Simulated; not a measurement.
A 63-atom cell of B on the Ca site + O vacancy in rock-salt CaO, charge +1, off equilibrium (a step of a relaxation). Method: PBE, PAW (plane waves to 420 eV). 2×2×2 shifted k-points, no spin polarisation. The relaxation began from the geometry relaxed at the charge before, with small random moves.

```
63
Lattice="9.662 0.000 0.000 0.000 9.662 0.000 0.000 0.000 9.662" Properties=species:S:1:pos:R:3 pbc="T T T"
B     -0.004     0.757     0.698
Ca     0.018     2.618     2.558
Ca     2.548     0.000     2.324
Ca     2.548     2.379    -0.029
O      0.021     1.903     0.047
O      2.562     0.010    -0.023
O      2.354     2.387     2.394
Ca     0.005    -0.035     4.963
Ca     0.000     2.352     7.147
Ca     2.384    -0.017     7.265
Ca     2.453     2.409     4.838
O     -0.002    -0.008     7.106
O     -0.002     2.387     4.796
O      2.375     0.014     4.744
O      2.385     2.390     7.257
Ca     0.003     4.862    -0.046
Ca    -0.004     7.111     2.290
Ca     2.445     4.859     2.396
Ca     2.371     7.296    -0.048
O      0.009     4.811     2.386
O     -0.013     7.046    -0.018
O      2.389     4.758     0.002
O      2.369     7.306     2.380
Ca     0.000     4.889     4.865
Ca     0.005     7.301     7.293
Ca     2.414     4.823     7.252
Ca     2.414     7.262     4.813
O      0.001     4.754     7.248
O      0.001     7.268     4.745
O      2.406     4.827     4.812
O      2.400     7.251     7.239
Ca     4.851    -0.049    -0.057
Ca     4.835     2.432     2.430
Ca     7.117     0.008     2.310
Ca     7.114     2.380    -0.013
O      4.833     0.017     2.398
O      4.829     2.427     0.003
O      7.126     0.038    -0.031
O      7.296     2.387     2.383
Ca     4.825    -0.020     4.823
Ca     4.837     2.408     7.214
Ca     7.279    -0.006     7.276
Ca     7.216     2.424     4.843
O      4.834    -0.001     7.201
O      4.834     2.417     4.814
O      7.292     0.019     4.727
O      7.278     2.397     7.252
Ca     4.830     4.860    -0.033
Ca     4.835     7.250     2.390
Ca     7.236     4.850     2.396
Ca     7.307     7.287    -0.039
O      4.832     4.837     2.400
O      4.829     7.223    -0.015
O      7.269     4.763    -0.007
O      7.306     7.298     2.395
Ca     4.833     4.851     4.836
Ca     4.832     7.245     7.227
Ca     7.255     4.819     7.240
Ca     7.255     7.256     4.816
O      4.832     4.819     7.231
O      4.837     7.248     4.801
O      7.256     4.826     4.809
O      7.265     7.250     7.247
```

Task: Which atoms (counted from 1) feel the largest forces, and how much energy is released by the end of this relaxation?

Result: 
```
atom     Fx     Fy     Fz  size (eV/Å)
----  -----  -----  -----  -----------
O5    -0.11  -1.07   0.75         1.31
B1     0.05   1.00  -0.72         1.24
Ca8   -0.09   0.05  -0.58         0.59
Ca17   0.07   0.44   0.18         0.48
Ca34   0.43   0.05   0.16         0.47
Ca2   -0.08  -0.38   0.22         0.45
```
Relaxation lowers the energy by 0.16 eV.
